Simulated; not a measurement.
Start from ZnSnP2 in the chalcopyrite structure (space group I-42d, No. 122; a = 5.6503 Å, c = 11.3254 Å).

Level of theory: r2SCAN/PAW, without spin-orbit coupling.

For the base:

```
Property    Result
--------  --------
Band gap   1.25 eV
Pressure  0.01 GPa
```

The change: an isotropic linear strain of −4.99 %; the atoms relax in the strained cell.

**Question.** How does this affect the band gap, energy relative to the base and pressure?

**Answer.** The band gap decreases by 0.02 eV, from 1.25 eV to 1.23 eV; the energy rises by 139 meV/atom; the pressure (mean of the normal stresses, compression positive) increases by 15.94 GPa (0.01 GPa → 15.95 GPa).

Whether these cells are dynamically stable was not tested.
